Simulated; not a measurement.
**Rh: energy against volume**

Rh (fcc, Fm-3m, 13.735 Å³/atom and stress up to 0.01 GPa in the relaxed cell, cube axes along x, y and z) under an equal strain ε along all three axes. r2SCAN in a plane-wave DFT program (PAW, default set), 500 eV, 30×30×30 Γ-centred mesh, Fermi-Dirac smearing 0.10 eV.

Here V stands for volume and E for E less E0.

```csv
volume (Å³/atom),E less E0 (meV/atom),pressure (GPa)
12.927,44.80,19.83
13.126,24.21,14.26
13.327,10.14,9.12
13.530,2.19,4.37
13.735,0.00,0.00
13.942,3.22,-4.03
14.151,11.53,-7.73
14.362,24.60,-11.13
14.575,42.14,-14.24
15.008,?,?
```

Q: Using the third-order Birch-Murnaghan form, a cubic in V^(-2/3), estimate the missing E at V = 15.008 from the other rows, showing the fit.

A: With u = V^(-2/3) - 0.174, the rows have u = 0.007552, 0.005713, 0.003901, 0.002117, 0.000360, -0.001370, -0.003074, -0.004752, -0.006405. Least squares gives E = 0.234 - 970.49·u + 888293·u² + 2858428·u³. Residuals (row less fit): 0.002, -0.005, 0.004, 0.002, 0.000, -0.003, 0.002, 0.002, 0.000; standard error 0.004 (degrees of freedom: 5). Its minimum lies at u = 0.000545, so V0 = (0.174545)^(-3/2) = 13.71. There d²E/du² = 1786000 and d³E/du³ = 1.715e7, so B0 = (4/9) × 13.71^(-7/3) × 1786000 × 0.160218 = 283 GPa (the last factor turns the table's units into GPa). At the withheld row, u = -0.009644, so E = 0.234 - 970.49 × (-0.009644) + 888293 × (-0.009644)² + 2858428 × (-0.009644)³ = 89.647 meV/atom. The calculation gives 89.50 meV/atom, 0.147 meV/atom below the prediction (0.2 % of the range of E in the table). The row lies outside the fitted rows, so this is an extrapolation. The scatter of the fitted rows lies at the last printed digit.

In a metal these values are sensitive to mesh and smearing; energies are taken to zero smearing, stresses follow the free energy. The runs aren't spin-polarised. Other structures, which can take over under pressure, weren't tried. The same form fitted to the pressure column gives B0' = 5.2. Rows are the converged runs of the series near zero and its far end; series whose fitted rows scatter by over a few per cent of the range, as at a crossing or softening among them, aren't shown in this form.
